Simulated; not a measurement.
Starting structure for Al on the 1x1 (100) surface of monoclinic ZrO2 (cut with top plane 2 O), one in a 1x1 cell, started at the site 'over Zr at depth 1.1 Å'.

Host crystal: monoclinic ZrO2, with a band gap (PBE, scalar-relativistic without spin-orbit coupling).

```yaml
crystal:
  lattice:
    - [5.24177, 0.00000, 0.00000]
    - [0.00000, 5.37884, 0.00000]
    - [0.00000, 0.00000, 29.00000]
  atoms:
    - { symbol: O, position: [0.19624, 0.87249, 0.33776] }
    - { symbol: O, position: [0.30376, 0.37249, 0.33776] }
    - { symbol: Zr, position: [0.07348, 0.16444, 0.37438] }
    - { symbol: Zr, position: [0.42652, 0.66444, 0.37438] }
    - { symbol: O, position: [0.74107, 0.90195, 0.40069] }
    - { symbol: O, position: [0.75893, 0.40195, 0.40069] }
    - { symbol: O, position: [0.24260, 0.43749, 0.42438] }
    - { symbol: O, position: [0.25740, 0.93749, 0.42438] }
    - { symbol: Zr, position: [0.55443, 0.17422, 0.45111] }
    - { symbol: Zr, position: [0.94557, 0.67422, 0.45111] }
    - { symbol: O, position: [0.66766, 0.50149, 0.48762] }
    - { symbol: O, position: [0.83234, 0.00149, 0.48762] }
    - { symbol: O, position: [0.16766, 0.67438, 0.51238] }
    - { symbol: O, position: [0.33234, 0.17438, 0.51238] }
    - { symbol: Zr, position: [0.05443, 0.00165, 0.54889] }
    - { symbol: Zr, position: [0.44557, 0.50165, 0.54889] }
    - { symbol: O, position: [0.74260, 0.73839, 0.57562] }
    - { symbol: O, position: [0.75740, 0.23839, 0.57562] }
    - { symbol: O, position: [0.24107, 0.27393, 0.59931] }
    - { symbol: O, position: [0.25893, 0.77393, 0.59931] }
    - { symbol: Zr, position: [0.57348, 0.01144, 0.62562] }
    - { symbol: Zr, position: [0.92652, 0.51144, 0.62562] }
    - { symbol: O, position: [0.69624, 0.30339, 0.66224] }
    - { symbol: O, position: [0.80376, 0.80339, 0.66224] }
    - { symbol: Al, position: [0.57348, 0.01144, 0.73051] }
```

All values below come from PBE (plane waves to 420 eV, PAW).

Model: 25-atom slab, 9.4 Å thick at the start under the adsorbate (thin: gaps and levels are the slab's own), 4x4x1 mesh, Fermi-Dirac 0.01 eV, dipole correction, 12 atoms held, the rest relaxed; no symmetry held; spin-polarised, no spin-orbit, no U, no dispersion correction. Held atoms (counted from 1): 1, 2, 3, 4, 5, 6, 7, 8, 9, 10, 11, 12.

Q: Which atoms move most when this structure relaxes, how far, and what energy is gained?

A: the energy falls by 1.50 eV. The run ends with a moment of 0.0 μB a cell. At the end it is bonded to 2 O + 4 Zr. In PBE it is, or lies within 0.03 eV of, the lowest of the starts that converged. Moves over a fifth of the largest (Å, atoms counted from 1):

```tsv
atom	Δx	Δy	Δz
Al25	2.41	-0.06	-1.21
O23	0.57	-0.37	0.16
```

Path of the relaxation:

```tsv
step	E − E_final (eV)	largest force component (eV/Å)
1	1.497	1.619
4	0.636	0.506
6	0.430	0.261
9	0.279	0.274
12	0.153	0.249
15	0.016	0.244
17	0.001	0.099
21	0.000	0.007
```
